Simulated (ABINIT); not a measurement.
ABINIT run on GaAs (F-43m, 2 atoms in the cell): self-consistent single point.

Method: PBE, norm-conserving pseudopotentials (PseudoDojo nc-sr-05 PBE standard) (plane waves; ABINIT).

The change in words: lattice scaled by 0.98. Reference geometry:
```
GaAs
1.0
    0.00000     2.93460     2.93460
    2.93460     0.00000     2.93460
    2.93460     2.93460     0.00000
Ga As
1 1
Direct
  0.00000   0.00000   0.00000
  0.25000   0.25000   0.25000
```

Reference input (self-consistent single point, DFT, PBE, plane waves, norm-conserving pseudopotentials (PseudoDojo nc-sr-05 PBE standard)): pseudos = [Ga.upf, As.upf]; ecut = 84 Ry; occopt = 7; tsmear = 0.00734986 Ha; ngkpt = 7 7 7; nshiftk = 1; shiftk = 0 0 0; potentials = PseudoDojo nc-sr-05 PBE standard; nband = 19; kptopt = 1; nstep = 60; toldfe = 1e-09 Ha. This run's input differs from it in these lines:

```diff
@@ -3,7 +3,7 @@
 pseudos "Ga.upf, As.upf"
-acell 7.8426596828 7.8426596828 7.8426596828
+acell 7.6858067029 7.6858067029 7.6858067029
 rprim
-         0.0000000000    0.7071067812    0.7071067812
+        -0.0000000000    0.7071067812    0.7071067812
          0.7071067812   -0.0000000000    0.7071067812
-         0.7071067812    0.7071067812    0.0000000000
+         0.7071067812    0.7071067812   -0.0000000000
 natom 2
```

Log, with long lists cut:

```
--- !BeginCycle
solver: {iscf: 7, nstep: 60, nline: 4, wfoptalg: 0, }
tolerances: {toldfe: 1.00E-09, }
...

     iter   Etot(hartree)      deltaE(h)  residm     vres2
 ETOT  1  -179.84661281705    -1.798E+02 8.462E-01 2.275E+03
 ETOT  2  -182.21382616370    -2.367E+00 9.919E-02 3.142E+03
 ETOT  3  -182.50463050108    -2.908E-01 7.219E-03 5.433E+02
 ETOT  4  -182.53787193157    -3.324E-02 4.195E-03 2.475E+02
 ETOT  5  -182.56297950891    -2.511E-02 1.661E-03 1.892E+01
   [... 3 lines left out ...]
 ETOT  9  -182.56508931477    -3.220E-07 2.109E-04 1.762E-04
 ETOT 10  -182.56508933690    -2.213E-08 4.850E-04 7.070E-08
 ETOT 11  -182.56508933692    -1.870E-11 1.036E-04 1.708E-09
 ETOT 12  -182.56508933692     6.168E-12 7.280E-05 2.107E-10
 At SCF step   12, etot is converged :
  for the second time, diff in etot=  6.168E-12 < toldfe=  1.000E-09

 Cartesian components of stress tensor (hartree/bohr^3)
  sigma(1 1)=  2.91552978E-06  sigma(3 2)=  0.00000000E+00
  sigma(2 2)=  2.91552978E-06  sigma(3 1)=  0.00000000E+00
  sigma(3 3)=  2.91552978E-06  sigma(2 1)=  0.00000000E+00

 ----iterations are completed or convergence reached----

 reduced coordinates (array xred) for    2 atoms
       0.000000000000      0.000000000000      0.000000000000
       0.250000000000      0.250000000000      0.250000000000
 cartesian forces (eV/Angstrom) at end:
    1     -0.00000000000000    -0.00000000000000     0.00000000000000
    2      0.00000000000000     0.00000000000000    -0.00000000000000
 frms,max,avg= 4.8785402E-27 7.6432036E-27   0.000E+00  0.000E+00  0.000E+00 e/A
   [... lines left out ...]
 Fermi (or HOMO) energy (eV) =   3.68427   Average Vxc (eV)=  -9.72476
   [... lines left out ...]
total_energy        : -1.82565089336916E+02
total_energy_eV     : -4.96784872538202E+03
band_energy         : -1.61762008973502E+01
...

-Cartesian components of stress tensor (GPa)         [Pressure= -8.5778E-02 GPa]
- sigma(1 1)=  8.57778330E-02  sigma(3 2)=  0.00000000E+00
- sigma(2 2)=  8.57778330E-02  sigma(3 1)=  0.00000000E+00
- sigma(3 3)=  8.57778330E-02  sigma(2 1)=  0.00000000E+00

 Calculation completed.
```

The run converged in 12 iterations. Against the reference run the free energy falls by 16.0 meV/atom and the pressure goes from -3.21 to -0.09 GPa.

The starting cell comes from a database of computed structures (which also holds hypothetical and non-ambient phases and stackings), without a prior relaxation at this level. Its lattice was rescaled by a random factor within 2.5 % of one. For this run, on top of that: lattice scaled by 0.98. The run gives no clean gap (levels at the Fermi energy touch, overlap or are partly filled at this smearing), which alone does not show that the compound is a metal.

Cost on one core of a shared machine: roughly 40 s.
